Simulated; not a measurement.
Surface: MgO(100), 3x3 primitive surface cells, 3 layers, lowest layer fixed; cell 8.9 x 8.9 Å; two cation sites carry OH and two anion sites H; about 7 Å thick with the OH groups counted, 18 atoms held. These are PBE-D3(BJ) (plane waves to 420 eV, PAW) values and carry that method's errors. Sampling: 1x1x1 k points. The slab states were run without spin polarisation. Slab thickness, cell and mesh are as stated and are not converged limits. No zero-point or entropy terms are included. Each state was relaxed from one prepared geometry.

One H2O a cell is brought to the surface left by an earlier step (TMA exchanges a ligand with a surface O-H group and alkane forms), after CH4 has left. In the relaxed state one surface OH group also holds an H from an anion site, so that O(56), H(57) and H(58) form a second water molecule beside the one added (O(b0)). Relaxed result near the molecule:

| atom | x (Å) | y (Å) | z (Å) |
|---|---|---|---|
| O(1) | 1.446 | 10.397 | 5.233 |
| Mg(18) | 2.973 | 8.913 | 5.381 |
| O(19) | 4.498 | 10.421 | 5.239 |
| Mg(24) | 2.916 | 11.795 | 5.326 |
| O(25) | 4.499 | 4.484 | 5.579 |
| Mg(30) | 2.963 | 6.010 | 5.223 |
| O(31) | 4.485 | 7.418 | 5.257 |
| O(37) | 7.454 | 1.463 | 5.253 |
| Mg(42) | 6.020 | 2.919 | 5.260 |
| O(43) | 7.437 | 4.453 | 5.220 |
| O(54) | 3.077 | 11.921 | 7.485 |
| H(55) | 2.259 | 12.244 | 7.893 |
| O(56) | 9.383 | 5.384 | 7.444 |
| H(57) | 0.990 | 6.069 | 7.881 |
| H(58) | 1.089 | 4.907 | 6.796 |
| Al(a0) | 4.438 | 4.215 | 7.398 |
| C(a1) | 3.949 | 5.918 | 8.307 |
| H(a2) | 3.135 | 6.502 | 7.845 |
| H(a3) | 3.648 | 5.731 | 9.350 |
| H(a4) | 4.820 | 6.592 | 8.342 |
| C(a5) | 6.107 | 3.340 | 8.027 |
| H(a6) | 6.970 | 4.021 | 8.032 |
| H(a7) | 5.910 | 3.059 | 9.076 |
| H(a8) | 6.449 | 2.403 | 7.554 |
| O(b0) | 2.921 | 9.183 | 7.522 |
| H(b1) | 3.064 | 10.162 | 7.645 |
| H(b2) | 3.604 | 8.731 | 8.041 |

Question: What is the adsorption energy against the free H2O and the slab before, and how much of it is dispersion?

Answer: -0.96 eV (negative: bound); the D3 term gives -0.22 eV of it. Bonds to the surface: Mg(18)-O(b0) 2.16 Å.

Here TMA is trimethylaluminium monomer, Al(CH3)3.
